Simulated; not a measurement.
For MgO2H2 (P-3m1, No. 164), r²SCAN (plane waves, PAW) gives:

```
Property                   Result
-------------------  ------------
lattice constant a        3.144 Å
lattice parameter c       4.677 Å
cohesive energy      4.28 eV/atom
```

What does HSE06 (PAW) give for the same quantities?


- lattice constant a: 3.150 Å (grows by 0.2 %)
- lattice parameter c: 4.791 Å (rises by 2.4 %)
- cohesive energy: 4.09 eV/atom (falls by 0.19 eV/atom)

Changes are worked out from the printed values.

Unless a cell is named, each level is at its own relaxed cell (r²SCAN 8.01, HSE06 8.23 Å³/atom).

The program's density-functional and Hartree–Fock values are scalar-relativistic unless marked +SOC, with PAW data made under PBE.
